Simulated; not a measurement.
```
CELL_PARAMETERS angstrom
      0.00020     5.55155     5.55157
      5.55218     0.00017     5.55160
      5.55218     5.55158     0.00017
ATOMIC_POSITIONS crystal
  Zn 0.00635 0.99338 0.99340
  Zn 0.99352 0.00689 0.50754
  Zn 0.99354 0.50731 0.00682
  Zn 0.99641 0.49738 0.49739
  Zn 0.50753 0.99317 0.99299
  Zn 0.49768 0.99625 0.50957
  Zn 0.49745 0.50972 0.99670
  Zn 0.50943 0.49751 0.49764
  Se 0.12524 0.12509 0.12525
  S  0.12583 0.12567 0.62488
  S  0.12570 0.62477 0.12577
  Se 0.12544 0.62498 0.62496
  Se 0.62467 0.12558 0.12554
  S  0.62491 0.12575 0.62468
  S  0.62486 0.62473 0.12582
  S  0.62522 0.62518 0.62539
```

The mixing enthalpy is taken against the end members in the zinc blende type, relaxed in the same cell and mesh.

Methods: PBE (plane waves to 420 eV, PAW); PBE with spin-orbit coupling (plane waves to 420 eV, PAW). Geometries and values that name no level are of the first. Values not marked SOC have no spin–orbit coupling; PBE gaps are too small against experiment. Its k-point mesh 4×4×4, Fermi–Dirac width 0.01 eV.

### Question
Give the composition and order of this alloy cell, and its volume, bond lengths, mixing enthalpy and gap.

### Answer
A 16-atom cell of Zn(S,Se) started in the zinc blende structure, site fractions S 0.625, Se 0.375, short-range order -0.24 among the nearest mixed sites of the first mixed sublattice (0 is random, a negative value favours unlike neighbours), space group Cm at the end.
```
Property                                                                                                Value
----------------------------------------------------------  -------------------------------------------------
volume per atom                                                                                      21.39 Å³
S–Zn bonds (within 1.22 times the sum of covalent radii)         2.375 Å on average, from 2.362 to 2.385 (20)
Se–Zn bonds (within 1.22 times the sum of covalent radii)        2.454 Å on average, from 2.448 to 2.463 (12)
mixing enthalpy per site of the mixed sublattice                                                       21 meV
departure of the mean lattice parameter from Vegard's line  under 0.15 %, inside the noise of the relaxations
PBE gap over the mesh and listed points off it                                                        1.56 eV
PBE+SOC gap over the mesh and listed points off it                                                    1.49 eV
gap bowing from this cell (PBE)                                                                        0.5 eV
```
